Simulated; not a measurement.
## A computed series for WSi2: response to strain

The reference is WSi2 (space group I4/mmm, No. 139; a = 3.2289 Å, c = 7.8697 Å; relaxed with 0.1 eV smearing). Axes: x, y, z lie along a, b, c of the conventional cell.

Strains are applied to the cell and any free atomic positions relax; under biaxial strain the out-of-plane vector relaxes too; under stress the whole cell relaxes.

Computed with DFT with PBE, PAW potentials and a 420 eV plane-wave cutoff, no spin-orbit coupling.

Notes on the quantities. pressure: mean of the normal stresses, compression positive; energy relative to the base: free energy F.

```tsv
variant	pressure	energy relative to the base	shortest interatomic distance
base	0.0 GPa	0 meV/atom	4.922 bohr
biaxial strain −3.80 %, plane normal [001], relaxed out of plane	14.5 GPa	[?]	4.855 bohr
biaxial strain +0.51 %, plane normal [001], relaxed out of plane	-1.7 GPa	[?]	[?]
biaxial strain +4.36 %, plane normal [001], relaxed out of plane	-12.0 GPa	+73 meV/atom	4.831 bohr
isotropic strain −5.62 %	55.3 GPa	[?]	4.664 bohr
isotropic strain +1.31 %	-7.8 GPa	+14 meV/atom	4.966 bohr
isotropic strain +2.24 %	-12.5 GPa	+39 meV/atom	4.995 bohr
uniaxial strain ε_xx = +2.78 %	-5.3 GPa	+13 meV/atom	4.910 bohr
tensor shear ε_xy = −1.07 %	0.1 GPa	+3.9 meV/atom	4.923 bohr
uniaxial stress, 0.5 GPa tension along z	–	0.0 meV/atom	4.927 bohr
```

**Question.** Complete the table.

**Answer.** 
- biaxial strain −3.80 %, plane normal [001], relaxed out of plane, energy relative to the base: +67 meV/atom
- biaxial strain +0.51 %, plane normal [001], relaxed out of plane, energy relative to the base: +1.1 meV/atom
- biaxial strain +0.51 %, plane normal [001], relaxed out of plane, shortest interatomic distance: 4.909 bohr
- isotropic strain −5.62 %, energy relative to the base: +0.322 eV/atom

Stability under load was not tested beyond the relaxation. The final runs are not spin-polarised.
